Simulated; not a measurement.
## Response to strain in CsPbBr3

Take CsPbBr₃ in the cubic perovskite structure (space group Pm-3m, No. 221; a = 5.872 Å) as the base. Axes: x, y, z lie along the cube axes.

Strains are applied to the cell with the lateral lattice parameters held at their base values, and any free atomic positions relax.

Calculations: PBEsol (plane waves to 420 eV, PAW, no spin-orbit coupling).

Notes on the quantities. energy relative to the base: free energy F. R is the cubic label of the zone corner (½, ½, ½), which is called A in the strained, tetragonal cells.

| variant | electron mass | energy relative to the base | hole mass |
|---|---|---|---|
| base | – | 0 meV/atom | 0.13 mₑ (at R) |
| uniaxial strain ε_zz = +0.60 % | – | +0.2 meV/atom | – |
| uniaxial strain ε_zz = +1.20 % | 0.081 mₑ along z, 0.74 mₑ across (at R) | +0.9 meV/atom | 0.15 mₑ along z, 0.14 mₑ across (at R) |
| uniaxial strain ε_zz = +1.80 % | 0.083 mₑ along z, 0.74 mₑ across (at R) | +2.0 meV/atom | 0.16 mₑ along z, 0.14 mₑ across (at R) |
| uniaxial strain ε_zz = +2.40 % | 0.085 mₑ along z, 0.74 mₑ across (at R) | +3.4 meV/atom | 0.16 mₑ along z, 0.14 mₑ across (at R) |
| uniaxial strain ε_zz = +3.00 % | 0.087 mₑ along z, 0.74 mₑ across (at R) | +5.2 meV/atom | 0.17 mₑ along z, 0.14 mₑ across (at R) |

Spin-orbit coupling, missing from these runs, changes the conduction edge qualitatively. Without it the edge is a set of three Pb p bands, which the strain splits, and the lowest is light along z and heavy across. With it the edge is a spin-orbit split doublet that mixes the three p orbitals, so the strong anisotropy of the electron mass shown here should not be expected in the real material. The levels and masses belong to the bands next to the band gap. Effective masses come from finite differences of ±0.01 Å⁻¹. No phonon test of stability was made. Many cubic perovskites are stable only at high temperature; tilts and polar distortions were not tested. This is not the structure that CsPbBr3 has at room temperature and ambient pressure.

The program is a quantum-chemistry and plane-wave code.
